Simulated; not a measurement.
```xyz
28
Lattice="4.6965 0.0000 0.0000 0.0000 6.6248 0.0000 0.0000 0.0000 31.2303" Properties=species:S:1:pos:R:3 pbc="T T T"
In     0.0000    -0.1067    -0.0840
Sb     2.3482     1.5545    -0.0259
In     2.3482     3.1778     2.3254
Sb     0.0000     4.8461     2.2783
In     0.0000    -0.1286     4.6385
Sb     2.3482     1.5330     4.6711
In     2.3482     3.1931     7.0066
Sb     0.0000     4.8544     7.0066
In     0.0000    -0.1286     9.3747
Sb     2.3482     1.5330     9.3422
In     2.3482     3.1778    11.6878
Sb     0.0000     4.8461    11.7349
In     0.0000    -0.1067    14.0972
Sb     2.3482     1.5545    14.0391
Hg     2.3482     3.3749    16.1554
Se     0.0000     5.0076    16.3055
Hg     0.0000     0.2335    18.4262
Se     2.3482     1.7434    18.4067
Hg     2.3482     3.5057    20.5163
Se     0.0000     5.0543    20.4957
Hg     0.0000     0.1862    22.6218
Se     2.3482     1.7353    22.6218
Hg     2.3482     3.5057    24.7272
Se     0.0000     5.0543    24.7478
Hg     0.0000     0.2335    26.8173
Se     2.3482     1.7434    26.8368
Hg     2.3482     3.3749    29.0881
Se     0.0000     5.0076    28.9380
```

Levels used, each named beside its values: PBE (plane waves to 420 eV, PAW); HSE06 (plane waves to 420 eV, PAW); HSE06 with spin-orbit coupling (plane waves to 420 eV, PAW). Geometries and values that name no level are of the first. Values not marked SOC have no spin–orbit coupling. Its k-point mesh 7×5×1, Fermi–Dirac width 0.01 eV. HSE06 ran on meshes of its own (4×3×1); its edges and gaps are taken over the mesh and over extra points off it, mostly where PBE has its edges.

This cell holds two materials in layers. Name them, and give its gap.

A (110) superlattice of 7 layers of InSb and 7 of HgSe (both in the zinc blende type), in-plane lattice that of InSb; the cell holds In7Sb7Hg7Se7; the substrate's cell, relaxed on its own mesh, departs from cubic by 0.3 %.
The strain of bulk HgSe held on this lattice, in plane and along the normal is +6.09 and +5.82 %, then -4.69 % and the PBE gap of the superlattice over the mesh and listed points off it comes out as under 0.05 eV. The HSE06 gap of the superlattice over the mesh and listed points off it is under 0.05 eV and the HSE06+SOC gap of the superlattice over the mesh and listed points off it is under 0.05 eV.
